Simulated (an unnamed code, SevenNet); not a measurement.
For InF3 (R-3c, No. 167; cell taken from a computed entry), the machine-learned potential SevenNet-l3i5 (trained on PBE and PBE+U data) gives:

lattice parameter a: 5.505 Å
lattice parameter c: 14.652 Å

Task: What does r²SCAN+rVV10 (unnamed code, PAW) give for the same quantities?

Result: 
- lattice constant a: 5.128 Å (shrinks by 6.8 %)
- lattice parameter c: 14.720 Å (grows by 0.5 %)

Changes are worked out from the printed values.

Unless a cell is named, each level is at its own relaxed cell (SevenNet-l3i5 16.02, r²SCAN+rVV10 13.97 Å³/atom).

Caveats: the relaxation could not lower the start's symmetry, so the cell can be a saddle point above a distorted one (SevenNet-l3i5, r²SCAN+rVV10). The unnamed code's density-functional and Hartree–Fock values are scalar-relativistic unless marked +SOC, with PAW data made under PBE.
